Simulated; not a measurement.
# Mg2Si: pressure series

The parent structure is Mg2Si (space group Fm-3m, No. 225; a = 6.3397 Å).

Cell and atoms are relaxed at each pressure.

The values are results of an electronic-structure code, r2SCAN, PAW, cutoff 500 eV, without spin-orbit coupling, earlier PAW set, not measurements.

Two rows of this table had their results exchanged by mistake.

| pressure | volume per atom (Å³) | shortest distance (Å) | band gap |
|---|---|---|---|
| pressure −2 GPa | 22.04 | 2.779 | 0.49 eV |
| pressure −1 GPa | 21.62 | 2.762 | 0.47 eV |
| pressure 0.9 GPa | 20.92 | 2.732 | 0.43 eV |
| pressure 2.1 GPa | 16.68 | 2.533 | 0.11 eV |
| pressure 4.5 GPa | 19.84 | 2.684 | 0.37 eV |
| pressure 9 GPa | 18.80 | 2.636 | 0.30 eV |
| pressure 15 GPa | 17.72 | 2.585 | 0.21 eV |
| pressure 22.5 GPa | 20.53 | 2.715 | 0.41 eV |
| pressure 30 GPa | 15.85 | 2.490 | zero |

### Question
Which two?

### Answer
The rows for pressure 2.1 GPa and pressure 22.5 GPa: the volume has to fall steadily with pressure, so 20.53 Å³ belongs to pressure 2.1 GPa and 16.68 Å³ to pressure 22.5 GPa.

Load acts through the strain it causes; cell and atoms are relaxed under it. No phonon test of stability was made. Competing high-pressure phases were not computed. All final runs are without spin polarisation. Gaps under 0.05 eV, about the width of the smearing, are given as zero. A zero or small gap of Mg2Si under pressure 9 GPa, Mg2Si under pressure 15 GPa, Mg2Si under pressure 22.5 GPa and Mg2Si under pressure 30 GPa can be the functional's error rather than a property of the material.
